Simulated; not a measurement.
The reference is SnO in the litharge type structure (space group P4/nmm, No. 129; a = 3.7701 Å, c = 4.5599 Å; layered, stacked along the Cartesian z axis). Axes: x, y, z lie along a, b, c of the conventional cell.

Level of theory: DFT with PBEsol-D3(BJ), PAW potentials and a 420 eV plane-wave cutoff, spin-orbit coupling left out.

Strains are applied to the cell and any free atomic positions relax; under biaxial strain the out-of-plane vector relaxes too.

One change was made to it. Results:

The pressure (mean of the normal stresses, compression positive) goes from zero to 0.2 GPa; the shortest interatomic distance decreases by 0.009 Å (2.211 Å → 2.202 Å).

Question: What was done to the base?
(A) biaxial strain −1.13 %, plane normal [001], relaxed out of plane
(B) tensor shear ε_yz = −2.47 %
(C) isotropic strain +4.54 %

Answer: B, tensor shear ε_yz = −2.47 %. For comparison, the pressure in the other runs: isotropic strain +4.54 % gives -5.9 GPa; biaxial strain −1.13 %, plane normal [001], relaxed out of plane gives 1.3 GPa.

At this level the bands of SnO overlap, though the real material is a semiconductor. Without a gap, meshes like the base's 12×12×10 leave anisotropic stresses uncertain by several tenths of a GPa, and small strain energies with them. Stability against distortions was not tested. All final runs are without spin polarisation.
